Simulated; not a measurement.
Si on the 1x1 (111) surface of fcc Al, one in a 2x2 cell, energies for each (28.3 Å²). Energies are against bulk silicon, per atom (not a free Si atom), without zero-point or thermal terms; each row is named by its start.

Calculation: PBE (plane waves to 420 eV, PAW).

Set-up: 17 atoms, 7.0 Å thick at the start under the adsorbate (thin: gaps and levels are the slab's own); mesh 6x6x1; 0.1 eV smearing; dipole correction on; 8 atoms held, the rest relaxed; each run with such symmetry as its start has; spin-polarised, no spin-orbit, no U, no dispersion correction.

A negative adsorption energy means that the adsorbate is more stable on the surface than in its reference. Heights count from the host atoms within 0.3 Å of the top one.

```tsv
starting site	E_ads (eV)	height (Å)	nearest host atom (Å)	bonded to	Δ work function (eV)	lateral drift (Å)	moment (μB)
top Al	1.77	1.50	Al 2.35	Al	0.57	0.0	0.0
hollow Al-Al-Al over Al at depth 2.3 Å	0.63	1.76	Al 2.46	3 Al	0.66	0.0	0.0
hollow Al-Al-Al over Al at depth 4.6 Å	0.64	1.79	Al 2.46	3 Al	0.72	0.0	0.0
bridge Al-Al (span 2.9 Å)	?	?	Al 2.41	2 Al	0.59	0.0	0.0
```

Complete the blanks.


- bridge Al-Al (span 2.9 Å), E_ads (eV): 0.72
- bridge Al-Al (span 2.9 Å), height (Å): 1.70
